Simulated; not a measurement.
rock salt NaF, (001) cell, on its own PBE lattice.

```yaml
crystal:
  lattice:
    - [3.32374, 0.00000, 0.00000]
    - [0.00000, 3.32374, 0.00000]
    - [0.00000, 0.00000, 4.70047]
  atoms:
    - { symbol: Na, position: [0.00000, 0.00000, 0.00000] }
    - { symbol: F, position: [0.50000, 0.50000, 0.00000] }
    - { symbol: Na, position: [0.50000, 0.50000, 0.50000] }
    - { symbol: F, position: [0.00000, 0.00000, 0.50000] }
```

Levels used, each named beside its values: PBE (plane waves to 420 eV, PAW); HSE06 (plane waves to 420 eV, PAW). Geometries and values that name no level are of the first. Scalar-relativistic, without spin–orbit coupling; PBE gaps are too small against experiment. Its k-point mesh 9×9×7, Fermi–Dirac width 0.01 eV. HSE06 ran on meshes of its own (6×6×4); its edges and gaps are taken over the mesh and over extra points off it, mostly where PBE has its edges.

All levels ran on one geometry.

```json
[
 {"level": "PBE", "mesh": "9×9×7", "gap (eV)": "6.09", "valence edge over the mean potential (eV)": "-1.32", "conduction edge (eV)": "4.77"},
 {"level": "HSE06", "mesh": "6×6×4", "gap (eV)": "8.23", "valence edge over the mean potential (eV)": "-2.99", "conduction edge (eV)": "5.24"}
]
```
